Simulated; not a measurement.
A self-consistent single point of CrAgSe₂ (R3m, 4 atoms in the cell) with the unnamed code.

Method: LDA (PW92), default PAW files made with PBE (plane waves; the unnamed code).

The change in words: 1 x 1 x 1 supercell, one Se atom moved by 0.02 angstrom along z. Reference geometry:
```
CrAgSe2
1.0
    1.87688     1.08362     7.05254
   -1.87688     1.08362     7.05254
    0.00000    -2.16723     7.05254
Cr Ag Se
1 1 2
Direct
  0.00012   0.00012   0.00012
  0.84918   0.84918   0.84918
  0.72911   0.72911   0.72911
  0.26580   0.26580   0.26580
```
Moments meant for the start (each program seeds them in its own way; μB, in the order of the atoms Cr Ag Se Se): 3.0 0.0 0.0 0.0.

Reference input (self-consistent single point, DFT, LDA (PW92), plane waves, default PAW files made with PBE): basis.ecutwfc = 420 eV; kpoints.mp_grid.grid = 6 6 6; hamiltonian.xc = lda; hamiltonian.pseudopotentials = {kind: paw} (the program's default PAW files); magnetization.spin_polarized = true; scf.occupations.method = fermi_dirac; scf.occupations.width = 0.05 eV. This run's input differs from it in these lines:

```diff
@@ -9,3 +9,3 @@
     - { symbol: Ag, position: [0.849177, 0.849177, 0.849177] }
-    - { symbol: Se, position: [0.729107, 0.729107, 0.729107] }
+    - { symbol: Se, position: [0.730052, 0.730052, 0.730052] }
     - { symbol: Se, position: [0.265800, 0.265800, 0.265800] }
```

Output (repeated stretches shortened):

```
SCF iter   1: F=—  HF=-21549.496320 eV  |F-HF|=—  |Δ(HF+E_count)|=         —  Δρ=4.32e-2 (↑4.32e-2 ↓2.02e-2)  dr2=6.28e0  dr2_m=3.92e-1  M=3.027 μB ∫|m|=3.354 μB  β_m=0.30  ethr=3.10e-3  ⟨swp⟩=5.6  Hψ=8855  notcnv=0  defer=5
Mixer restart at iter 1: flushing history
all-band conjugate gradients solve this SCF's bands
preconditioner: auto → Kerker (q_TF=auto, 2.604 Å⁻¹)
   [... lines left out ...]
SCF iter  13: F=—  HF=-21548.387063 eV  |F-HF|=—  |Δ(HF+E_count)|=   1.96e-9  Δρ=2.87e-6 (↑2.86e-6 ↓2.87e-6)  dr2=1.12e-7  dr2_m=6.28e-11  M=3.001 μB ∫|m|=3.430 μB  β_m=0.94  ethr=8.32e-10  ⟨swp⟩=1.3  Hψ=2735  notcnv=0  defer=140
SCF iter  14: F=-21548.387063 eV  HF=-21548.387063 eV  |F-HF|=1.49e-8  |Δ(HF+E_count)|=   1.33e-8  Δρ=1.42e-6 (↑1.42e-6 ↓1.15e-6)  dr2=1.82e-8  dr2_m=3.84e-11  M=3.001 μB ∫|m|=3.430 μB  ethr=1.54e-10  ⟨swp⟩=8.0  Hψ=9984  notcnv=0
SCF 1 converged in 14 iterations: F = -21548.387063 eV  dr2 = 1.82e-8
Magnetization: 3.0012 μB (34.0006 up, 30.9994 down)
Absolute magnetization: 3.4216 μB (∫|ρ↑−ρ↓|, with the PAW one-centre terms)
Spin contamination: 0.1049 ħ² per cell (⟨S²⟩ above its minimum at these occupations)
Per-site moments (μB) at R_I (Å): [(2.8388485183719308, 1.0507495590309173), (-0.004529364883032521, 1.03966561153125), (-0.089885010229744, 1.03966561153125), (-0.05216251566437754, 1.07136915017132)]
Free energy (F): -21548.387063 eV
Internal energy: -21548.385685 eV  (E = F + TS)
E sigma→0 (E₀):  -21548.386374 eV
Entropy (-TS):   -0.001378 eV (-0.344 meV/atom)
Fermi energy:    10.143495 eV
--- Forces (eV/Å), atoms counted from 1 ---
  atom   1  Cr     0.00000000     0.00000000     0.04400737
  atom   2  Ag     0.00000000     0.00000001     0.23553171
   [... lines left out ...]
  atom   4  Se     0.00000000     0.00000001     0.22527124
--- Stress (GPa, compression-positive) ---
       -6.734198      -0.000000      -0.000000
       -0.000000      -6.734198      -0.000000
       -0.000000      -0.000000      -8.421821
  P = ⅓ Tr σ = -7.2967 GPa (-72.967 kbar)
  The stress holds the Pulay correction. Without it, at fixed plane waves, as pw.x and ABINIT print it: P = -7.3402 GPa
```

The run converged in 14 iterations. Against the reference run the free energy rises by 2.0 meV/atom, the pressure moves little (-7.20 to -7.30 GPa), the largest force goes from 0.305 to 0.505 eV/Å and the size of the net moment stays at 0.75 μB/atom.

The starting cell comes from a database of computed structures (which also holds hypothetical and non-ambient phases and stackings), without a prior relaxation at this level. Its lattice was rescaled by up to half a per cent. For this run, on top of that: 1 x 1 x 1 supercell, one Se atom moved by 0.02 angstrom along z. With one magnetic atom in the cell only a parallel order is possible. With a pressure of about -7 GPa the cell is away from its equilibrium volume at this level. The unnamed code's pressure includes its estimate of the finite-basis (Pulay) stress.

Keys are those of the unnamed code.
